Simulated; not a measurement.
CoSn (P6/mmm, No. 191), treated with LDA (PAW).

Run with plane-wave cutoff 520 eV, 12×12×16 k mesh (along the axes of the cell as run), Fermi–Dirac smearing of 0.043 eV (set automatically), no spin polarisation, scalar-relativistic PAW data made under PBE.

Computed at the level's own relaxed cell.

Elastic tensor (GPa, Voigt notation, ions relaxed):

```
  271.3   119.4    81.8     0.0     0.0     0.0
  119.4   271.3    81.8     0.0     0.0     0.0
   81.8    81.8   308.4     0.0     0.0     0.0
    0.0     0.0     0.0    83.5     0.0     0.0
    0.0     0.0     0.0     0.0    83.5     0.0
    0.0     0.0     0.0     0.0     0.0    75.9
```

Work out the Voigt, Reuss and Hill averages of the bulk and shear moduli, Young's modulus and Poisson's ratio from the printed constants.

K_V = [C11 + C22 + C33 + 2(C12 + C13 + C23)]/9 = [851.0 + 2 × 283.0]/9 = 157.4 GPa. G_V = [851.0 − 283.0 + 3 × 242.9]/15 = 86.4 GPa. From the compliances S = C⁻¹, K_R = 157.4 and G_R = 84.6 GPa. Hill means: K = 157.4, G = 85.5 GPa. E = 9KG/(3K + G) = 217 GPa, ν = (3K − 2G)/(6K + 2G) = 0.27, K/G = 1.84.

Note: the volume lies 7 % below that of the published cell.

Computed values are for the static lattice.

The program is a first-principles code.
